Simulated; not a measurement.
The parent structure is InAs in the zinc blende structure (space group F-43m, No. 216; a = 6.110 Å). Axes: x, y, z lie along the cube axes.

Method: r2SCAN (PAW, scalar-relativistic without spin-orbit coupling).

Strains are applied to the cell and any free atomic positions relax.

One change was made to it. Results:

The energy grows by 0.4 meV/atom; the band gap becomes zero (base: 0.08 eV).

Task: Which change produced these results?
A. tensor shear ε_xy = +1.71 %
B. tensor shear ε_xy = +0.57 %
C. tensor shear ε_xy = +2.00 %

Result: B, tensor shear ε_xy = +0.57 %. For comparison, the energy relative to the base in the other runs: tensor shear ε_xy = +2.00 % gives +5.4 meV/atom; tensor shear ε_xy = +1.71 % gives +3.9 meV/atom.

Whether these cells are dynamically stable was not tested. All final runs are without spin polarisation. Gaps under 0.05 eV, about the width of the smearing, are given as zero. A zero or small gap of InAs can be the functional's error rather than a property of the material.
